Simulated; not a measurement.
VPbO3 under a change: pressure 0.7 GPa

Consider VPbO3 in the cubic perovskite structure (space group Pm-3m, No. 221; a = 3.845 Å; a cell from a computed database, its experimental status unchecked).

Modification: cell and atoms relaxed at a pressure of 0.7 GPa.

Level of theory: DFT with PBEsol, PAW potentials and a 420 eV plane-wave cutoff, spin-orbit coupling left out. Γ-centred 12×12×12 mesh, Fermi–Dirac width 0.05 eV.

- Lattice parameter a: 3.841 Å (base 3.845 Å)
- Shortest interatomic distance: 1.920 Å (base 1.922 Å)
- Enthalpy H = E + PV relative to the base's energy: +0.05 eV/atom
- Band gap: zero (base zero)

Cost of the whole job for the changed cell (relaxation, final SCF and bands): very roughly 28 core-seconds.

Load acts through the strain it causes; cell and atoms are relaxed under it. Stability against distortions was not tested. Starting moments died away, wholly or in part, for the base; another magnetic solution may exist. No Hubbard U is applied, and correlation can decide whether such a compound is a metal. The final runs are not spin-polarised. An odd electron count without spin: VPbO3. Many cubic perovskites are stable only at high temperature; tilts and polar distortions were not tested.
